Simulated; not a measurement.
Structures of equal composition on the (111) surface of silicon (Si plane on top): (√3x√3)R30° In adatom at H3; (√3x√3)R30° In adatom at T4. The slabs share one bottom face, and each structure is named by its start. These are constructed structures in small cells; real faces may alloy, dewet or reconstruct in larger ones, and not all known structures of the face are among them. Slabs of about 13 Å with all that they carry, Fermi-Dirac smearing of 0.025 eV. Bottom of the slabs: F caps. Relaxed from the named starts with such symmetry as they have, on meshes of like density; energies extrapolated to zero smearing; no spin-orbit coupling, no U. Spin-polarised runs, if any, are marked in brackets, and their order is one that fits the cell; the others ran without spin. Where a second, spin-polarised start was run, the lower counts.

These are HSE06, at the PBE geometry (plane waves to 420 eV, PAW) values and carry that method's errors.

**Question.** Order them by energy per 1x1 cell (lowest first) at the level HSE06, at the PBE geometry.

**Answer.** (√3x√3)R30° In adatom at T4 (0.000 eV, gap 0.77 eV on the mesh), (√3x√3)R30° In adatom at H3 (0.055 eV, gap 0.80 eV on the mesh)
